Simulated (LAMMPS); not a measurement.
Crystal growth and melting at the (111) interface of CdTe (zinc blende) with its melt.

All values are model results, not measurements: classical MD, pair style sw, file CdTe.sw (LAMMPS).

| T (K) | speed | direction |
|---|---|---|
| 940 | 2.7 ± 0.1 m/s | the crystal grows |
| 1080 | 4.4 ± 0.2 m/s | the crystal grows |
| 1220 | 2.9 ± 0.2 m/s | the crystal grows |

Caution: the real compound melts congruently only under the pressure of its own vapour and loses its more volatile element when open.

Uncertainties are statistical and leave out the potential's own error.
